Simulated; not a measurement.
Functionals compared on Cl on the 1x1 (100) surface of rock-salt ZrC (cut with top plane C + Zr), one in a 2x2 cell, started at the site 'bridge C-Zr (span 2.4 Å)', in the program (plane waves, PAW). The structure was relaxed with PBE; the other rows are single points on it, each with its references at the same level. Cutoff 420 eV (500 eV for r2SCAN).

Host crystal: rock-salt ZrC, a metal or without a clear band gap (PBE).

Set-up: 33 atoms, 7.0 Å thick at the start under the adsorbate (thin: gaps and levels are the slab's own); mesh 4x4x1; 0.1 eV smearing; dipole correction on; 16 atoms held, the rest relaxed; symmetry of the start imposed; no spin, no spin-orbit, no U, no dispersion correction. At the end it is bonded to Zr. In PBE it is, or lies within 0.03 eV of, the lowest of the starts that converged. These notes are the PBE run's. Adsorption energies are against ½ Cl2(g). A negative adsorption energy means that the adsorbate is more stable on the surface than in its reference.

```csv
functional,adsorption energy (eV),work function of the top face (eV),change of the work function (eV),rough cost of the single point
PBE,-1.48,5.88,1.96,–
RPBE,-1.42,5.78,2.01,about 2.4 core-minutes (a rough figure)
r2SCAN,[?],[?],[?],about 6 core-minutes (a rough figure)
```

**Question.** Fill in the missing entries.

**Answer.** 
- r2SCAN, adsorption energy (eV): -1.75
- r2SCAN, work function of the top face (eV): 6.05
- r2SCAN, change of the work function (eV): 2.06

The program is an electronic-structure code.
